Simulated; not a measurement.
## CsPbCl3: response to strain

The parent structure is CsPbCl3 in the cubic perovskite structure (space group Pm-3m, No. 221; a = 5.619 Å). Axes: x, y, z lie along the cube axes.

Strains are applied to the cell and any free atomic positions relax; under biaxial strain the out-of-plane vector relaxes too.

Calculations: PBEsol (PAW, no spin-orbit coupling).

Notes on the quantities. pressure: mean of the normal stresses, compression positive.

```tsv
case	hole mass	ratio −ε⊥/ε∥	electron mass	pressure
base	0.17 mₑ (at R)	–	–	0.00 GPa
biaxial strain +0.50 %, plane normal [111], relaxed out of plane	0.18 mₑ (at R)	–	0.18 mₑ out of plane, 0.31 mₑ in plane (at R)	-0.08 GPa
biaxial strain +1.00 %, plane normal [111], relaxed out of plane	–	1.39	0.19 mₑ out of plane, 0.32 mₑ in plane (at R)	-0.15 GPa
biaxial strain +1.50 %, plane normal [111], relaxed out of plane	0.19 mₑ out of plane, 0.18 mₑ in plane (at R)	1.38	0.19 mₑ out of plane, 0.32 mₑ in plane (at R)	-0.23 GPa
biaxial strain +2.00 %, plane normal [111], relaxed out of plane	0.19 mₑ out of plane, 0.18 mₑ in plane (at R)	1.36	0.19 mₑ out of plane, 0.32 mₑ in plane (at R)	-0.31 GPa
biaxial strain +2.50 %, plane normal [111], relaxed out of plane	0.20 mₑ out of plane, 0.18 mₑ in plane (at R)	1.35	0.20 mₑ out of plane, 0.32 mₑ in plane (at R)	-0.39 GPa
```

With Pb present, leaving out spin-orbit coupling can change the band edges. The levels and masses belong to the bands next to the band gap. Masses are band curvatures over ±0.01 Å⁻¹ around the edge. Whether these cells are dynamically stable was not tested. Many cubic perovskites are stable only at high temperature; tilts and polar distortions were not tested. This is not the structure that CsPbCl3 has at room temperature and ambient pressure.
